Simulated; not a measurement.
```yaml
crystal:
  lattice:
    - [3.93647, 0.00000, 0.00000]
    - [0.00000, 3.93647, 0.00000]
    - [0.00000, 0.00000, 12.49621]
  atoms:
    - { symbol: La, position: [0.00000, 0.00000, 0.02440] }
    - { symbol: O, position: [0.50000, 0.50000, 0.98316] }
    - { symbol: Sc, position: [0.50000, 0.50000, 0.18481] }
    - { symbol: O, position: [0.50000, 0.00000, 0.14118] }
    - { symbol: O, position: [0.00000, 0.50000, 0.14118] }
    - { symbol: Na, position: [0.00000, 0.00000, 0.36545] }
    - { symbol: O, position: [0.50000, 0.50000, 0.34741] }
    - { symbol: Nb, position: [0.50000, 0.50000, 0.50477] }
    - { symbol: O, position: [0.50000, 0.00000, 0.50727] }
    - { symbol: O, position: [0.00000, 0.50000, 0.50727] }
    - { symbol: Na, position: [0.00000, 0.00000, 0.66462] }
    - { symbol: O, position: [0.50000, 0.50000, 0.66664] }
    - { symbol: Nb, position: [0.50000, 0.50000, 0.82692] }
    - { symbol: O, position: [0.50000, 0.00000, 0.82956] }
    - { symbol: O, position: [0.00000, 0.50000, 0.82956] }
```

Method: PBE (plane waves to 420 eV, PAW). Scalar-relativistic, without spin–orbit coupling; the runs are not spin-polarised. Its k-point mesh 9×9×3, Fermi–Dirac width 0.05 eV.

Task: This cell holds two materials in layers. Name them, and give the strain that each one's cubic bulk takes, in plane and along the normal, when held on this cell's in-plane lattice.

Result: A (001) superlattice of 1 unit cells of LaScO3 and 2 of NaNbO3 (both in the cubic perovskite type), in-plane lattice that of SrTiO3; the cell holds La1O9Sc1Na2Nb2 (LaScO3 and NaNbO3 held in this type, which need not be the stable form; untilted, as the cell's symmetry holds it, where a distortion can lie lower).
| Item | Value |
|---|---|
| strain of bulk LaScO3 held on this lattice, in plane and along the normal | -3.30 %, then +1.70 % |
| strain of bulk NaNbO3 held on this lattice, in plane and along the normal | -1.00 %, then +0.36 % |
